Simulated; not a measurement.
## Magnetic orders in NiO

Take NiO in the rock salt structure (space group Fm-3m, No. 225; a = 4.200 Å; ferromagnetic) as the base.

Each order is relaxed in cell and atoms; arrows give the starting signs on the magnetic atoms, and q is in units of the reciprocal vectors of the two-atom primitive cell.

Method: PBEsol+U (U_eff on d states: Ni 6.20 eV), no SOC.

For the base:

- Band gap: 2.04 eV

Problem. The aim is a band gap between 2.85 eV and 3.18 eV. Which of these changes reaches it?
A. non-magnetic
B. ↑↓ start, q = (0, 1/2, 1/2), 4 atoms
C. ↑↓ start, q = (0, 0, 1/2), 4 atoms

Solution. C, ↑↓ start, q = (0, 0, 1/2), 4 atoms. It gives 3.03 eV; non-magnetic gives zero; ↑↓ start, q = (0, 1/2, 1/2), 4 atoms gives 2.12 eV. Changes not listed may reach it too

Order C has ferromagnetic (111) planes that alternate in sign, the type-II order of real NiO. No phonon test of stability was made. The base started in Pm-3m and relaxed to Fm-3m at this level. Where the two band edges lie in opposite spin channels, the gap is a spin-flip gap. Spin-polarised in the final run: base, ↑↓ start, q = (0, 0, 1/2), 4 atoms and ↑↓ start, q = (0, 1/2, 1/2), 4 atoms; the other runs are not. In its common phase, real NiO is an antiferromagnetic insulator at low temperature.
